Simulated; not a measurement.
Cell and atoms of silicon, Cu on a Si site: The frame is taken from a snapshot of dynamics held at 800 K (mean kinetic temperature of the stretch 755 K), run with the CHGNet potential and a short-range wall. The name is that of the starting crystal, which the dynamics can distort; the cell is held at a set size, which can lie a per cent or two off the relaxed lattice, and any defect was built in by hand and is neutral. The stretch lasted under a few ps.

```xyz
64
Lattice="10.9247 0.0000 0.0000 0.0000 10.9247 0.0000 0.0000 0.0000 10.9247" Properties=species:S:1:pos:R:3 pbc="T T T"
Si     0.1316    10.8415     2.6273
Si     1.7318     4.0426     1.4697
Si    10.8206     2.7947    10.7573
Si     1.2768     1.7306     3.8652
Si     2.6615    10.8276    10.6020
Si     4.2635     4.0850     4.2581
Si     2.9214     2.5500     2.6473
Si     4.1959     1.1767     1.2921
Si    10.6953     0.0483     8.0815
Si     1.2515     4.0086     7.1030
Si     0.0850     2.9170     5.2678
Si     1.3861     1.2515     9.2586
Si     2.5396     0.1992     5.2567
Si     4.3904     4.0000     9.6304
Si     2.8437     2.6434     8.1769
Si     4.1941     1.2474     6.5899
Si     0.1479     5.4991     2.6124
Si     1.3822     9.5252     1.0059
Si     0.0118     8.1219    10.9057
Si     1.2888     6.9172     4.1354
Si     2.9386     5.3753    10.9093
Si     4.0842     9.8484     3.9913
Si     2.6731     8.2878     2.7783
Si     3.9494     6.6770     1.6090
Si    10.8865     5.4071     8.4088
Si     1.2745     9.5324     6.7632
Si    10.7118     8.2332     5.5084
Si     1.5292     6.6930     9.6750
Si     2.4477     5.3117     5.4114
Si     4.1126     9.3085     9.7297
Si     2.9063     8.1008     8.3397
Si     3.8285     6.7526     6.7824
Si     5.6804    10.9083     2.7999
Si     6.9310     4.1449     1.3882
Si     5.6710     2.6261     0.2078
Si     7.0457     1.3446     4.2380
Si     8.1281    10.8972     0.0115
Si     9.5791     4.3600     3.9917
Si     8.4150     2.7809     2.8517
Si     9.4866     1.4852     1.2043
Si     5.2769    10.7184     8.1563
Si     6.9714     4.1506     6.7970
Si     5.6320     2.8022     5.6145
Si     6.6432     1.2275     9.6294
Si     8.3428    10.9188     5.5680
Si     9.4988     4.2136     9.7400
Si     7.9940     2.7596     8.3901
Si     9.5621     1.7359     6.8350
Si     5.2738     5.5017     3.0038
Si     6.8915     9.3884     1.2770
Si     5.3961     7.7875     0.3043
Si     7.0006     6.9903     4.1108
Si     8.0841     5.7703     0.1112
Si     9.5083     9.5400     4.0820
Si     8.3555     8.2645     2.6768
Si     9.6305     6.5654     1.3877
Si     5.6094     5.7385     7.9281
Si     6.7569     9.6159     6.6542
Si     5.2118     8.3396     5.3981
Cu     6.6174     6.8800     9.5792
Si     8.3248     5.6987     5.4040
Si     9.3900     9.1147     9.6198
Si     7.9591     8.3283     8.1754
Si     9.3090     6.7956     7.0452
```

Calculation: PBE, scalar-relativistic without spin-orbit coupling (plane waves to 420 eV, PAW). Sampling: a 2×2×2 Γ-centred mesh; Fermi-Dirac width 0.02 eV; collinear spin, started from a total moment of 1 μB (the moments died out).

What static pressure (without the ions' kinetic part) does the frame have on this sampling and cutoff?

0.89 GPa

Which atoms bear the largest forces, and how large is the r.m.s. force component?

Si49 (3.93 eV/Å along [0.90, 0.20, -0.39]), Si62 (3.56 eV/Å along [0.12, 0.99, 0.05]), Si4 (3.35 eV/Å along [0.03, -1.00, -0.02]), Si3 (3.32 eV/Å along [0.84, -0.37, 0.40]), Si56 (3.28 eV/Å along [0.12, 0.99, 0.02]), Si6 (3.19 eV/Å along [-0.80, -0.56, 0.22]), Si11 (3.03 eV/Å along [-0.54, 0.42, 0.73]), Si18 (2.94 eV/Å along [0.11, 0.14, 0.98]). The r.m.s. component is 1.13 eV/Å.
